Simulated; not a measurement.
A stack in vacuum: Cu-slab (√7×√7) on MoSe2 (2×2), the two lattices twisted by 40.9° to each other, started at a shift of (2/3,1/3) (MoSe2 trigonal-prismatic (1H); with Se of the lower layer towards Cu of the upper; layers strained to one cell); the local minimum reached from a spacing of 2.9 Å, and another start can end elsewhere.

The numbers are results of PBE+D3(BJ) (plane waves to 420 eV, PAW), not measurements. Spin–orbit coupling is left out; the runs are not spin-polarised. Its k-point mesh 6×6×1, Fermi–Dirac width 0.05 eV. A dipole correction is on.

**Question.** Predict its spacing, binding and band alignment.

**Answer.** 
```
Quantity                                                                                                                                                                   Value
----------------------------------------------------------------------------------  --------------------------------------------------------------------------------------------
gap between facing atomic planes                                                                                                                                          2.37 Å
step of the vacuum level across the stack (top less bottom)                                                                                                             +0.69 eV
in-plane strain of Cu-slab against the same thin slab relaxed alone                                                                                                       -0.3 %
interaction energy of the frozen layers                                                                                                                             -84.5 meV/Å²
interaction energy without the D3 term at this geometry                                                                                                              -8.7 meV/Å²
work functions of the lower and upper faces                                                                                                                     4.28 and 4.97 eV
estimate of the barrier from a rigid shift of the sheet's edges                     withheld, since binding this strong or this close can mix the sheet's bands with the metal's
work function of the free Cu-slab face                                                                                                                                   4.94 eV
electron barrier by the Schottky–Mott rule, from the layers frozen as in the stack                                                                                       1.24 eV
```
